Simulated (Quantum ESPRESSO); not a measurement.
Worked example: self-consistent single point of Tl (P6_3/mmc, 4 atoms in the cell) in Quantum ESPRESSO.

Method: PBE, PseudoDojo standard norm-conserving (PBE) pseudopotentials (plane waves; Quantum ESPRESSO).

```
Tl
1.0
    3.50864     0.00000     0.00000
   -1.75432     3.03857     0.00000
    0.00000     0.00000    11.26560
Tl
4
Direct
  0.00000   0.00000   0.00000
  0.00000   0.00000   0.50000
  0.33333   0.66667   0.25000
  0.66667   0.33333   0.75000
```

Reference input (self-consistent single point, DFT, PBE, plane waves, PseudoDojo standard norm-conserving (PBE) pseudopotentials): ecutwfc = 65 Ry; occupations = smearing; smearing = marzari-vanderbilt; degauss = 0.0036749 Ry; potentials = {Tl: Tl.upf}; K_POINTS = automatic 9 9 3 0 0 0; conv_thr = 1e-10 Ry. This run's input differs from it in these lines:

```diff
@@ -17,3 +17,3 @@
  smearing = 'marzari-vanderbilt',
- degauss = 0.0036749,
+ degauss = 0.02205,
 /
@@ -30,3 +30,3 @@
 K_POINTS automatic
-9 9 3  0 0 0
+10 10 3  0 0 0
```

Log, with long lists cut:

```
     Self-consistent Calculation

     iteration #  1     ecut=    65.00 Ry     beta= 0.70

     Threshold (ethr) on eigenvalues was too large:
     Diagonalizing with lowered threshold

     total energy              =    -484.54907855 Ry
     estimated scf accuracy    <       0.02085281 Ry

     iteration #  2     ecut=    65.00 Ry     beta= 0.70

     total energy              =    -484.55486711 Ry
     estimated scf accuracy    <       0.00227533 Ry

     iteration #  3     ecut=    65.00 Ry     beta= 0.70

     total energy              =    -484.55529391 Ry
     estimated scf accuracy    <       0.00004223 Ry

   [... 3 blocks of this kind left out ...]

     iteration #  7     ecut=    65.00 Ry     beta= 0.70

     total energy              =    -484.55530476 Ry
     estimated scf accuracy    <       0.00000002 Ry

     iteration #  8     ecut=    65.00 Ry     beta= 0.70
     End of self-consistent calculation

     the Fermi energy is    10.0819 ev

!    total energy              =    -484.55530477 Ry
     estimated scf accuracy    <          4.0E-11 Ry
     smearing contrib. (-TS)   =       0.00105545 Ry
     internal energy E=F+TS    =    -484.55636021 Ry

     convergence has been achieved in   8 iterations

     Forces acting on atoms (cartesian axes, Ry/au):

     atom    1 type  1   force =     0.00000000    0.00000000   -0.00000000
   [... zero for the other atoms too ...]

     Total force =     0.000000     Total SCF correction =     0.000000

          total   stress  (Ry/bohr**3)                   (kbar)     P=        9.85
   0.00005844   0.00000000   0.00000000            8.60        0.00        0.00
   0.00000000   0.00005844   0.00000000            0.00        8.60        0.00
   0.00000000   0.00000000   0.00008398            0.00        0.00       12.35

   JOB DONE.
```

The run converged in 8 iterations. Against the reference run the free energy drops by 7.6 meV/atom and the pressure hardly changes (0.99 to 0.98 GPa).

The starting cell comes from a database of computed structures (which also holds hypothetical and non-ambient phases and stackings), without a prior relaxation at this level.

Cost on one core of a shared machine: roughly 90 s.
